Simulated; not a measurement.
HgO: pressure series

Base system: HgO (space group P3_121, No. 152; a cell from a computed database, its experimental status unchecked; made of chains).

```
CELL_PARAMETERS angstrom
      3.81051     0.00000     0.00000
     -1.90526     3.30000     0.00000
      0.00000     0.00000     9.01441
ATOMIC_POSITIONS crystal
  Hg 0.20739 0.20739 0.50000
  Hg 0.79261 0.00000 0.83333
  Hg 0.00000 0.79261 0.16667
  O  0.58562 0.58562 0.00000
  O  0.41438 0.00000 0.33333
  O  0.00000 0.41438 0.66667
```

Cell and atoms are relaxed at each pressure.

Calculations: PBE/PAW, spin-orbit coupling left out, earlier PAW set.

| change | width of the top valence band | shortest interatomic distance | band gap |
|---|---|---|---|
| base | 0.50 eV | 2.032 Å | 1.62 eV |
| pressure −1 GPa | 0.44 eV | 2.020 Å | 1.78 eV |
| pressure 0.3 GPa | 0.51 eV | 2.034 Å | 1.59 eV |
| pressure 0.7 GPa | 0.52 eV | 2.036 Å | 1.55 eV |
| pressure 1.5 GPa | 0.55 eV | 2.041 Å | 1.47 eV |
| pressure 5 GPa | 0.60 eV | 2.055 Å | 1.23 eV |
| pressure 7.5 GPa | 0.59 eV | 2.063 Å | 1.10 eV |
| pressure 10 GPa | 0.60 eV | 2.069 Å | 0.99 eV |

With Hg present, leaving out spin-orbit coupling can change the band edges. Load acts through the strain it causes; cell and atoms are relaxed under it. Stability against distortions was not tested. No other phases were tried under pressure. No dispersion term is included, though the crystal is made of layers, chains or molecules, so its spacings can come out too wide.
